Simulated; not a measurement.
MoP, alloy series

Consider MoP (space group P-6m2, No. 187; a = 3.241 Å, c = 3.195 Å).

The other end (x = 1) is MoN (space group P-6m2, No. 187; a model cell, its experimental status unchecked): 10.18 Å³/atom, gap zero; this end may not be an ambient phase.

N replaces a fraction x of P; each row is one arrangement (x, atoms in the cell, starting space group or random), fully relaxed.

The values are results of PBE (PAW; 420 eV plane waves; no spin-orbit coupling), not measurements.

Notes on the quantities. mixing energy: to 0.01 eV only: unlike meshes or grids; against an end that may be hypothetical.

| change | shortest interatomic distance | mixing energy |
|---|---|---|
| base | 2.460 Å | – |
| x(N) = 0.25, 8 atoms, Cm | 2.160 Å | +0.16 eV/atom |
| x(N) = 0.25, 8 atoms, P-6m2 | 2.273 Å | +0.09 eV/atom |
| x(N) = 0.667, 6 atoms, R32 | 2.145 Å | +0.25 eV/atom |
| x(N) = 0.75, 8 atoms, P-6m2 | 2.221 Å | +0.13 eV/atom |

These are small ordered cells, not random alloys; other orderings at the same x differ. Stability against distortions was not tested. All final runs are without spin polarisation. An odd electron count without spin: MoP, MoN and Mo3PN2.
